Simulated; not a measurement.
Subject: the energy of the reaction as written. Reaction: 2 cell B → cell A. The sign is products less reactants.

Cell A: a slab of W (bcc, Im-3m) cut along (100), 22 atoms, square cell of 4.50 Å (20.3 Å²), symmetry Pmna within 0.02 Å, 15.7 Å thick under 16 Å of vacuum, in-plane vectors held at the crystal's; planes from bottom to top: W2 × 11; all atoms within 0.5 Å of the crystal's sites, with the outermost atoms shifted sideways in alternating directions, as in the zigzag c(2×2) reconstruction of W(100); spin state with PBE: run without spin, k-point mesh 10×10×1.
```
CELL_PARAMETERS angstrom
      4.50262     0.00000     0.00000
      0.00000     4.50262     0.00000
      0.00000     0.00000    31.91918
ATOMIC_POSITIONS crystal
  W  0.05917 0.00000 0.25386
  W  0.50915 0.00000 0.30038
  W  0.00345 0.00000 0.35058
  W  0.50024 0.00000 0.40026
  W  0.00029 0.00000 0.45020
  W  0.50000 0.00000 0.50000
  W  0.99970 0.00000 0.54980
  W  0.49975 0.00000 0.59974
  W  0.99655 0.00000 0.64942
  W  0.49085 0.00000 0.69962
  W  0.94083 0.00000 0.74614
  W  0.44083 0.50000 0.25386
  W  0.99085 0.50000 0.30038
  W  0.49655 0.50000 0.35058
  W  0.99976 0.50000 0.40026
  W  0.49971 0.50000 0.45020
  W  0.00000 0.50000 0.50000
  W  0.50030 0.50000 0.54980
  W  0.00025 0.50000 0.59974
  W  0.50345 0.50000 0.64942
  W  0.00915 0.50000 0.69962
  W  0.55917 0.50000 0.74614
```

Cell B: a slab of W (bcc, Im-3m) cut along (100), 11 atoms, square cell of 3.18 Å (10.1 Å²), symmetry P4/mmm within 0.02 Å, 15.6 Å thick under 16 Å of vacuum, in-plane vectors held at the crystal's; planes from bottom to top: W × 11; all atoms within 0.5 Å of the crystal's sites, in a cell too small to show a reconstruction; spin state with PBE: run without spin, k-point mesh 15×15×1.
```xyz
11
Lattice="3.1838 0.0000 0.0000 0.0000 3.1838 0.0000 0.0000 0.0000 31.9192" Properties=species:S:1:pos:R:3 pbc="T T T"
W      0.0000     0.0000     8.1620
W      1.5919     1.5919     9.5659
W      0.0000     0.0000    11.2022
W      1.5919     1.5919    12.7727
W      0.0000     0.0000    14.3716
W      1.5919     1.5919    15.9596
W      0.0000     0.0000    17.5476
W      1.5919     1.5919    19.1464
W      0.0000     0.0000    20.7170
W      1.5919     1.5919    22.3533
W      0.0000     0.0000    23.7571
```

Computed with an electronic-structure code (plane waves, PAW), its PAW set soft_1, cutoff 420 eV, 500 eV for r2SCAN. The structures are at rest with PBE, within the held lattices; other levels are single points on them. Neutral cells; Fermi-Dirac smearing of at most 0.10 eV in the solids, energies taken to zero width. The lattices are those relaxed with PBE, so at other levels the solids can be strained, which adds to the spread. Larger cells are relaxed from a start prepared with the learned potential CHGNet till forces fall under 0.03 eV/Å, which some starts already meet. A dispersion term (D3(BJ), or D4 for r2SCAN) was computed beside these levels and is taken off wherever the name lacks it. Space groups of crystals are read within 0.01 Å. Nuclei at rest; no vibrational terms. No structure search was made; lower ones may exist. The runs are scalar-relativistic, without spin-orbit coupling. Values are for these cell sizes. The cells' k-point meshes differ in density, so the last digit is unsettled.

Q: Predict the value from PBE.

A: -0.32 eV, for 2 cell B → cell A.

Q: List the value at the remaining levels and say how far they part.

A: 
| Functional | value (eV) | less PBE |
|---|---|---|
| r2SCAN | -0.49 | -0.17 |

The levels shown span 0.17 eV, from r2SCAN (-0.49) to PBE (-0.32).

The program is a first-principles code.
